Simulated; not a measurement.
Consider LiTaO3 (space group R3c, No. 161; a = 5.192 Å, c = 13.922 Å (hexagonal axes)).

(Cell as relaxed with PBE.)

Levels (PAW): PBE (420 eV, no SOC); r2SCAN (500 eV, scalar-relativistic without spin-orbit coupling).

Each level relaxes its own structure.

```csv
base,PBE,r2SCAN
volume per atom,10.83 Å³,10.51 Å³
lattice parameter a,5.192 Å,5.137 Å
```

Now apply this change: cell and atoms relaxed at a pressure of 9 GPa.

| quantity | PBE | r2SCAN |
|---|---|---|
| shortest interatomic distance | 1.913 Å | ___ |
| c/a ratio | 2.703 | ___ |

Predict the r2SCAN column.


- shortest interatomic distance, r2SCAN: 1.900 Å
- c/a ratio, r2SCAN: 2.708

PBE's shortest interatomic distance lies 0.013 Å above r2SCAN's (0.7 %); PBE's c/a ratio lies 0.005 below r2SCAN's. Neither level is exact; r2SCAN is the comparison here, not a measurement.

Load acts through the strain it causes; cell and atoms are relaxed under it. Whether these cells are dynamically stable was not tested. Competing high-pressure phases were not computed.
